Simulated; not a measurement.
Here is the system:

```yaml
crystal:
  lattice:
    - [-1.65964, 1.65964, 2.34745]
    - [1.65964, -1.65964, 2.34745]
    - [1.65964, 1.65964, -2.34745]
  atoms:
    - { symbol: Na, position: [0.00000, 0.00000, 0.00000] }
```

The numbers are results of PBEsol, DFPT electron-phonon coupling, linearised Boltzmann equation (plane waves, PAW, scalar-relativistic), not measurements. Condition of this run: hydrostatic pressure 5 GPa (the target of the relaxation). How the cell was made: relaxed with this functional, without spin-orbit coupling, then loaded as said.

Task: Estimate the phonon-limited resistivity at 273 K, by direction if it differs.

Result: 1.12 μΩ·cm.

Task: And the electrons' mean free path at that temperature?

Result: 100 nm, weighted by the current that each state carries. Wires not much wider than this gain resistivity from their walls.

A metal at this level (no band gap). Only scattering by harmonic phonons is included (no impurities, grain boundaries, electron-electron scattering or thermal expansion). Spin-orbit coupling is left out. Halving the electron mesh (24x24x24) moves the resistivity by up to 10 % at 273 K, the mean free path by up to 9 %. Smearing 0.20 eV; phonons on a 6x6x6 q mesh, which this run doesn't test.

Na under load (space group Fm-3m) is not the form stable at room temperature and pressure; it is a metastable, high-pressure, high- or low-temperature or hypothetical form.
